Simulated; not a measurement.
Consider a (001) superlattice of 1 unit cells of SrTiO3 and 2 of BaTiO3 (both in the cubic perovskite type), in-plane lattice that of BaTiO3; the cell holds Sr1O9Ti3Ba2 (BaTiO3 held in this type, which need not be the stable form; untilted and non-polar, as the cell's symmetry holds it, where a distortion can lie lower).

All values below come from PBE (plane waves to 420 eV, PAW). Spin–orbit coupling is left out; the runs are not spin-polarised; PBE gaps are too small against experiment. Its k-point mesh 6×6×2, Fermi–Dirac width 0.01 eV.

Q: Predict its period and gap.

A: 
* **period**: 11.92 Å
* **in-plane lattice vector**: 4.019 Å
* **strain of bulk SrTiO3 held on this lattice, in plane and along the normal**: +2.10 %, then -1.23 %
* **PBE gap of the superlattice over the mesh and listed points off it**: 1.76 eV
